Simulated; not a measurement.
Consider ZnCu2SnS4 (space group I-4, No. 82).

```cif
data_Cu4S8Sn2Zn2
_chemical_formula_sum 'Cu4 Zn2 Sn2 S8'
_space_group_name_H-M_alt 'I-4'
_space_group_IT_number 82
_space_group_name_Hall 'I -4'
_cell_length_a 5.37370
_cell_length_b 5.37370
_cell_length_c 10.75400
_cell_angle_alpha 90.000
_cell_angle_beta 90.000
_cell_angle_gamma 90.000
loop_
_atom_site_label
_atom_site_type_symbol
_atom_site_symmetry_multiplicity
_atom_site_Wyckoff_symbol
_atom_site_fract_x
_atom_site_fract_y
_atom_site_fract_z
_atom_site_occupancy
Cu1 Cu 2 a 0.00000 0.00000 0.00000 1
Cu2 Cu 2 c 0.00000 0.50000 0.25000 1
Zn1 Zn 2 d 0.50000 0.00000 0.25000 1
Sn1 Sn 2 b 0.00000 0.00000 0.50000 1
S1 S 8 g 0.25959 0.26860 0.37006 1
```
(The calculation used a cell of 8 atoms; values per cell refer to that cell.)

Levels (PAW): PBEsol (420 eV, no spin-orbit coupling); r2SCAN (500 eV, scalar-relativistic without spin-orbit coupling); HSE06 (420 eV, spin-orbit coupling left out).

At the geometry relaxed with PBEsol, these levels gave the following band gaps, in shuffled order: (a) 0.11 eV, (b) 0.45 eV, (c) 1.25 eV.

Q: Match each gap to its level.

A: (a) PBEsol; (b) r2SCAN; (c) HSE06.

Single points use the geometry relaxed with PBEsol. Stability against distortions was not tested. The final runs are not spin-polarised. A zero or small gap of ZnCu2SnS4 can be the functional's error rather than a property of the material.
